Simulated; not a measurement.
Input and output of a self-consistent single point for Li2Pd (P6/mmm, 3 atoms in the cell) (unnamed code).

Computed with PBEsol with spin-orbit coupling, PAW files made with PBE (plane waves; the unnamed code).

```yaml
crystal:
  lattice:
    - [4.20512, 0.00000, 0.00000]
    - [-2.10256, 3.64174, 0.00000]
    - [0.00000, 0.00000, 2.67986]
  atoms:
    - { symbol: Li, position: [0.33333, 0.66667, 0.50000] }
    - { symbol: Li, position: [0.66667, 0.33333, 0.50000] }
    - { symbol: Pd, position: [0.00000, 0.00000, 0.00000] }
```

Reference input (self-consistent single point, DFT, PBEsol, plane waves, PAW files made with PBE): kpoints.mp_grid.grid = 9 9 12; hamiltonian.xc = pbesol; hamiltonian.pseudopotentials = {kind: paw} (the program's default PAW files); scf.occupations.method = fermi_dirac; scf.occupations.width = 0.1 eV. This run's input differs from it in these lines:

Unnamed-code input:
```diff
@@ -14,3 +14,6 @@
   xc: pbesol
-  pseudopotentials: { paw: { folder: ./paw }, kind: paw }
+  pseudopotentials: { paw: { folder: ./paw }, kind: paw_fr }
+magnetization:
+  noncollinear: true
+  spin_orbit: true
 scf:
```

Log, with long lists cut:

```
SCF iter   1: F=—  HF=-7323.931708 eV  |F-HF|=—  |Δ(HF+E_count)|=         —  Δρ=3.09e-1  dr2=6.55e1  dr2_m=0.00e0 (ungated)  ethr=3.10e-3  |M|=0.00e0 ∫|m|=0.00e0 μB  |m|>n=0.0e0 m-floor=0.0e0 τ_xc=0.0e0  β_m=0.30  ⟨swp⟩=7.8  Hψ=6942  notcnv=0
all-band conjugate gradients solve this SCF's bands
preconditioner: auto → none
   [... lines left out ...]
SCF iter   8: F=—  HF=-7315.719864 eV  |F-HF|=—  |Δ(HF+E_count)|=   7.14e-7  Δρ=1.53e-5  dr2=1.71e-7  dr2_m=0.00e0 (ungated)  ethr=1.72e-8  |M|=0.00e0 ∫|m|=0.00e0 μB  |m|>n=0.0e0 m-floor=0.0e0 τ_xc=0.0e0  β_m=0.91  ⟨swp⟩=1.5  Hψ=1470  notcnv=0  defer=108
SCF iter   9: F=-7315.719864 eV  HF=-7315.719864 eV  |F-HF|=3.04e-10  |Δ(HF+E_count)|=   2.42e-8  Δρ=9.53e-7  dr2=3.97e-10  dr2_m=0.00e0 (ungated)  ethr=4.17e-10  |M|=0.00e0 ∫|m|=0.00e0 μB  |m|>n=0.0e0 m-floor=0.0e0 τ_xc=0.0e0  ⟨swp⟩=7.0  Hψ=5157  notcnv=0
SCF 1 converged in 9 iterations: F = -7315.719864 eV  dr2 = 3.97e-10
Magnetization: |M| = 0.0000 μB,  M = (+0.0000, +0.0000, +0.0000) μB
Absolute magnetization: 0.0000 μB (∫|m|)
  site 0: m = (+0.0000, +0.0000, +0.0000) μB, |m| = 0.0000 μB  (R = 1.00 Å)
  site 1: m = (+0.0000, +0.0000, +0.0000) μB, |m| = 0.0000 μB  (R = 1.00 Å)
  site 2: m = (+0.0000, +0.0000, +0.0000) μB, |m| = 0.0000 μB  (R = 1.11 Å)
Free energy (F): -7315.719864 eV
Internal energy: -7315.690354 eV  (E = F + TS)
E sigma→0 (E₀):  -7315.705109 eV
Entropy (-TS):   -0.029509 eV (-9.836 meV/atom)
Fermi energy:    8.564604 eV
--- Forces (eV/Å), atoms counted from 1 ---
  atom   1  Li     0.00000000    -0.00000000     0.00000000
   [... zero for the other atoms too ...]
--- Stress (GPa, compression-positive) ---
       -0.170464       0.000000      -0.000000
        0.000000      -0.170464      -0.000000
       -0.000000      -0.000000      -0.970751
  P = ⅓ Tr σ = -0.4372 GPa (-4.372 kbar)
  The stress holds the Pulay correction. Without it, at fixed plane waves, as pw.x and ABINIT print it: P = -0.4860 GPa
```

The run converged in 9 iterations. Against the reference run the pressure hardly changes (-0.42 to -0.44 GPa).

The starting cell comes from a database of computed structures (which also holds hypothetical and non-ambient phases and stackings), without a prior relaxation at this level. The unnamed code's pressure includes its estimate of the finite-basis (Pulay) stress.
